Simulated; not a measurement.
Step 1 of the relaxation of In on the Ga site in zinc-blende GaN, charge 0: positions (Å) and forces (eV/Å). These are PBE, PAW (plane waves to 420 eV) values and carry that method's errors. 2×2×2 shifted k-points, no spin polarisation. The relaxation began from host sites, with small random moves. Other starts of this defect can end lower.

```
64
Lattice="9.0971 0.0000 0.0000 0.0000 0.0000 -9.0971 0.0000 9.0971 0.0000" Properties=species:S:1:pos:R:3:forces:R:3 pbc="T T T"
In     0.0548    -0.0038     0.0241   -2.1549    1.0731    0.6380
Ga     0.0274     2.2212    -2.2800   -0.7546    0.6900    0.0366
Ga     2.3245     2.2910     0.0282   -0.4175   -0.1273   -0.1550
Ga     2.2153     0.0112    -2.2747    1.4429   -0.3755    0.1001
N      1.1466     3.3528    -1.1285   -0.0551    0.5236   -0.0240
N      1.1276     1.0785    -3.4198    0.0698    0.8613   -0.3227
N      3.4042     1.1194    -1.0803   -0.0206    0.1042   -1.0338
N      3.4170     3.4137    -3.4047   -0.1774   -0.2124   -0.1087
Ga    -0.0046     4.5435     0.0058    0.3302    0.2803   -0.4159
Ga    -0.0414     6.8585    -2.2991    0.8393   -0.2952    0.0221
Ga     2.2298     6.8619     0.0099    0.6742   -0.7096   -0.1311
Ga     2.2665     4.5444    -2.2762   -0.0785   -0.0210    0.1799
N      1.1449     8.0165    -1.1184    2.1132   -3.2756   -3.0366
N      1.1391     5.6835    -3.4029   -0.1017    0.2410   -0.0379
N      3.4048     5.6853    -1.1433   -0.1521    0.1906    0.3486
N      3.4193     7.9643    -3.4116   -0.4033    0.2119    0.1428
Ga    -0.0078     0.0027    -4.5521   -0.0525   -0.1342   -0.7165
Ga    -0.0420     2.2473    -6.8561    0.8989    0.4978    0.4055
Ga     2.2682     2.2683    -4.5514    0.0436    0.1873   -0.0098
Ga     2.3068    -0.0281    -6.7809   -0.3656    0.3508   -0.3194
N      1.1300     3.4060    -5.6850   -0.0764   -0.2230   -0.1673
N      1.1884     1.1682    -7.9627    1.6249    1.5982    2.4308
N      3.4173     1.1440    -5.6852   -0.0007   -0.0549    0.0984
N      3.4198     3.4089    -7.9581    0.1587    0.3761    0.2297
Ga     0.0082     4.5487    -4.5522   -0.1677   -0.0054    0.0916
Ga     0.0216     6.8426    -6.7705   -1.2401   -0.6990   -0.8825
Ga     2.2817     6.8246    -4.5437   -0.1148   -0.1487    0.1518
Ga     2.2788     4.5420    -6.8270   -0.2989    0.2572    0.0204
N      1.0995     7.9161    -5.7016    1.1597    1.1636    0.8808
N      1.0873     5.7191    -7.9592    0.6889   -0.4346   -0.0351
N      3.4058     5.6903    -5.6805    0.0424   -0.2066   -0.0534
N      3.4358     7.9244    -7.9183   -0.4370    0.6301   -0.7277
Ga     4.5416    -0.0031    -0.0047    0.2447   -0.2846    0.1310
Ga     4.5440     2.2667    -2.2757    0.0620   -0.0761    0.2552
Ga     6.8654     2.3084     0.0250   -0.6388    0.1488   -0.5204
Ga     6.8280     0.0379    -2.2281   -0.1321   -0.0554   -1.1855
N      5.6907     3.4049    -1.1335   -0.0549    0.1362    0.0596
N      5.6822     1.1379    -3.4197   -0.0032   -0.0244    0.1479
N      7.9029     1.1546    -1.1310   -0.1549    1.3929   -1.0688
N      7.9544     3.4089    -3.4180    0.3253   -0.3124    0.0407
Ga     4.5472     4.5402     0.0031    0.0972    0.2730   -0.1311
Ga     4.5397     6.8238    -2.2752    0.0147    0.0106   -0.0602
Ga     6.7806     6.8435    -0.0372    0.9421   -0.3656    0.8653
Ga     6.8245     4.5419    -2.2685   -0.0080   -0.0821   -0.1903
N      5.7239     7.9786    -1.1795   -0.9019   -0.2212    0.4549
N      5.6863     5.6934    -3.4068    0.0197   -0.1283    0.0421
N      7.9964     5.6799    -1.1844   -0.5710    0.2417    0.6370
N      7.9849     8.0047    -3.4428   -0.7482   -0.2714    0.5717
Ga     4.5420     0.0060    -4.5473    0.2730   -0.1840    0.0512
Ga     4.5510     2.2755    -6.8314    0.1805   -0.0728   -0.0280
Ga     6.8204     2.2657    -4.5494    0.0432    0.1315   -0.0120
Ga     6.8180     0.0572    -6.8404   -0.5494   -1.3348   -0.0870
N      5.6794     3.4177    -5.6872    0.0902   -0.2121   -0.0606
N      5.7044     1.1494    -8.0156   -0.3564    0.1292    0.6447
N      7.9371     1.1088    -5.7334    0.4671    0.7421    0.8476
N      7.9598     3.4694    -7.9446    0.0681   -0.7516   -0.1343
Ga     4.5570     4.5516    -4.5473   -0.1472    0.0675    0.0398
Ga     4.5451     6.8259    -6.8151    0.4482   -0.3527    0.2865
Ga     6.8164     6.8185    -4.5440    0.1178    0.2425   -0.2133
Ga     6.8230     4.5487    -6.8138   -0.1356    0.5552    0.1530
N      5.6778     7.9585    -5.6816    0.0941    0.2997   -0.0720
N      5.6813     5.6888    -7.9528    0.0335   -0.0350   -0.2644
N      7.9680     5.6889    -5.6884   -0.1768   -0.1254    0.3265
N      7.9685     7.9742    -7.9023   -1.9603   -1.7949    0.8731
```

The cell's energy here lies 1.71 eV above the relaxed end, reached after 4 steps.
